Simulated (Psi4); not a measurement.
Psi4 1.11, B3LYP/def2-svp: Mg(Br)(fmdH)(OH2)2 ([OH2]->[Mg]1(<-[OH2])([Br])[NH]C=[NH]->1), 14 atoms. The geometry is a generated start, not checked to be a minimum at this level.

```
Quantity                             Result
--------------------------  ---------------
task                                 energy
method                                b3lyp
basis                              def2-svp
memory                                 3 GB
maxiter                                 100
keys of the molecule block      symmetry c1
scf_type                       df (default)
e_convergence               1e-06 (default)
d_convergence               1e-06 (default)
dft_radial_points              75 (default)
dft_spherical_points          302 (default)
basis functions                         155
grid points                          299468
```

```xyz
14

Mg     0.0757    -0.1035    -0.2874
Br     1.1976    -1.2778    -2.0762
C      1.0617     0.7889     1.6200
N      0.6522    -0.4455     1.6018
N      0.8545     1.5143     0.5625
H      1.5666     1.2053     2.5028
H      0.8323    -0.9608     2.4516
H      1.1904     2.4642     0.6192
O     -1.1221     0.8158    -1.7957
H     -0.6909     0.5013    -2.6024
H     -1.5692     1.6450    -1.9809
O     -1.4524    -1.6896    -0.2774
H     -1.5547    -2.1507     0.5606
H     -1.0416    -2.3069    -0.8984
```

With the defaults (diis = true, scf_initial_accelerator = adiis, damping_percentage = 0, diis_max_vecs = 10, diis_start = 1, guess = auto, which took SAD, soscf = false, soscf_start_convergence = 0.01) it converges in 9 SCF iterations. One run each on 2 threads, with these changes:
- diis_start = 4
- damping_percentage = 20
- soscf = true, soscf_start_convergence = 0.001
- scf_initial_accelerator = none
- diis = false, scf_initial_accelerator = none, damping_percentage = 60
- soscf = true
- guess = sap
- diis_max_vecs = 3
- diis_max_vecs = 6

Task: Which of these changes keep the SCF from converging, or lead it to another solution?

Result: No convergence: diis = false, scf_initial_accelerator = none, damping_percentage = 60 (the run ends without SCF convergence in 100 iterations). The rest reach the solution of the defaults.

| setting | SCF iterations | JK calls | end |
|---|---|---|---|
| soscf = true | 6 | 17 | same solution |
| soscf = true, soscf_start_convergence = 0.001 | 7 | 18 | same solution |
| the defaults | 9 | 10 | same solution |
| scf_initial_accelerator = none | 10 | 11 | same solution |
| diis_max_vecs = 6 | 10 | 11 | same solution |
| guess = sap | 12 | 12 | same solution |
| diis_max_vecs = 3 | 13 | 14 | same solution |
| diis_start = 4 | 15 | 16 | same solution |
| damping_percentage = 20 | 21 | 22 | same solution |
| diis = false, scf_initial_accelerator = none, damping_percentage = 60 | 100 | 101 | no convergence |

An SOSCF iteration holds several JK calls; a Hückel guess adds calls on atoms.
